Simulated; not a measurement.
Consider Au in the fcc (Cu type) structure (space group Fm-3m, No. 225).

```
Au
1.0
    0.00000     2.04172     2.04172
    2.04172     0.00000     2.04172
    2.04172     2.04172     0.00000
Au
1
Direct
  0.00000   0.00000   0.00000
```

The other end (x = 1) is Cu in the fcc (Cu type) structure (space group Fm-3m, No. 225): 11.32 Å³/atom, gap zero.

Level of theory: PBEsol/PAW, no spin-orbit coupling.

Before the change:

```
Property                        Result
-----------------------------  -------
Shortest interatomic distance  2.887 Å
Band gap                          zero
```

Now apply this change: Cu replaces 50.0 % of the Au, ordered in a cell of 4 atoms (starting symmetry I4_1/amd) and fully relaxed.

Tabulated Pauling electronegativity and covalent radius: Au 2.54, 1.36 Å; Cu 1.90, 1.32 Å.

Starting cell:

```yaml
crystal:
  lattice:
    - [0.00000, -3.84119, 0.00000]
    - [0.00000, 0.00000, -3.84119]
    - [3.84119, 1.92059, 1.92059]
  atoms:
    - { symbol: Au, position: [0.00000, 0.00000, 0.00000] }
    - { symbol: Cu, position: [0.50000, 0.50000, 0.00000] }
    - { symbol: Au, position: [0.75000, 0.25000, 0.50000] }
    - { symbol: Cu, position: [0.25000, 0.75000, 0.50000] }
```

Predict the new mixing energy.

The mixing energy is -0.03 eV/atom (to 0.01 eV only: unlike meshes or grids).

What happens to the shortest interatomic distance?

The shortest interatomic distance shrinks by 0.2127 Å (2.887 Å → 2.675 Å).

What does the calculation give for the band gap after the change?

The band gap stays zero.

Each cell is one ordered arrangement of few atoms, which overstates ordering effects compared with a random alloy. Stability against distortions was not tested. All final runs are without spin polarisation.
